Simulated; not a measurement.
F on the 1x1 (0001) surface of W2C (cut with top plane 3 W), one in a 1x1 cell, started at the site 'over C at depth 1.1 Å'

Host crystal: W2C, a metal or without a clear band gap (PBE).

Calculation: PBE (plane waves to 420 eV, PAW).

Slab: 18 atoms, 7.0 Å thick at the start under the adsorbate (thin: gaps and levels are the slab's own); k 6x6x1, smearing 0.1 eV, dipole-corrected; 8 atoms held, the rest relaxed; symmetry of the start imposed; no spin, no spin-orbit, no U, no dispersion correction. At the end it is bonded to 3 W. In PBE this state lies 0.47 eV over the lowest of the starts that converged ('top W').

- adsorption energy against ½ F2(g): -3.31 eV
- work function of the top face: 4.96 eV
- change of the work function: 0.006 eV
- change of the step from the bottom to the top vacuum level, against the clean slab: 0.009 eV
- energy released by relaxation: 0.24 eV
- height of the binding atom over the mean of the host atoms within 0.3 Å of the top one: 154.9 pm
- nearest host atoms of the binding atom: W at 2.34 Å, W at 2.34 Å, W at 2.34 Å
- largest move of a host atom: 0.05 Å
- caution: the clean host was not checked against rearrangement in a larger or rattled cell
- cost: about 2.0 core-minutes (a rough figure)

A negative adsorption energy means that the adsorbate is more stable on the surface than in its reference.
